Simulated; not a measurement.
## SrCo2Ge2: magnetic orders

Take SrCo₂Ge₂ (space group I4/mmm, No. 139; a = 3.973 Å, c = 10.704 Å; non-magnetic; a cell from a computed database, its experimental status unchecked) as the base.

Each order is relaxed in cell and atoms; arrows give the starting signs on the magnetic atoms.

All numbers come from PBEsol (PAW, spin-orbit coupling left out).

```tsv
variant	c/a ratio	volume per atom
base	2.694	16.90 Å³
↑↓↑↓ start, q = (1/2, 1/2, 1/2), 10 atoms	2.696	16.90 Å³
non-magnetic	2.694	16.90 Å³
↑↓↓↑ start, q = (0, 0, 1/2), 10 atoms	2.693	16.90 Å³
↑↓↓↑ start, q = (0, 1/2, 0), 10 atoms	2.693	16.89 Å³
↑↓↓↑ start, q = (1/2, 1/2, 1/2), 10 atoms	2.696	16.90 Å³
↑↓↑↓ start, q = (0, 0, 1/2), 10 atoms	2.693	16.90 Å³
```

Whether these cells are dynamically stable was not tested. The starting moments died away in every magnetic start, and the final runs are not spin-polarised. All rows are thus the same non-magnetic state, and their small differences in c/a and volume are numerical scatter of the relaxations, not an effect of magnetic order. Another magnetic solution may exist.
